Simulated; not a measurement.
**Point defect Ti vacancy + Si vacancy in metastable TiSi2 (Cmcm)**

Level of theory: PBE, PAW (plane waves to 420 eV). Details: 144-site cell; 3×3×4 shifted k-points; start: the Ti site; Si(2) 2.59 Å away; no Hubbard U; energies good to tenths of an eV; the relaxation kept the symmetry of the starting site; relaxed from one start, so a lower configuration may exist; flagged in the runs: a host that isn't quite at rest in this cell.

Neighbours after relaxation, in Å: of the emptied site: Si 2.36, Si 2.41, Si 2.44; of the emptied site: Si 2.10, Si 2.15, Ti 2.63, Ti 2.65, Ti 2.66, Ti 2.83, Ti 2.88.

Formation energies E_f are those of the neutral cell. Chemical conditions: Si-rich (Δμ(Si) = 0.00 eV, Δμ(Ti) = -1.70 eV; only phases computed here count, gases as isolated molecules at 0 K); Ti-richest allowed (Δμ(Si) = -0.15 eV, Δμ(Ti) = -1.40 eV, bounded by TiSi (Pnma); only phases computed here count, gases as isolated molecules at 0 K). Reference phases: Si: silicon, Ti: hcp Ti.

The name describes the start; the neighbours show where the atoms ended.

```tsv
charge	moment (μB)	largest move off a lattice site (Å)	E_f, Si-rich (eV)	E_f, Ti-richest allowed (eV)
0	not spin-polarised	0.32	2.01	2.16
```

Flagged in the runs: a host that isn't quite at rest in this cell.

All states together cost very roughly 10 core-hours.
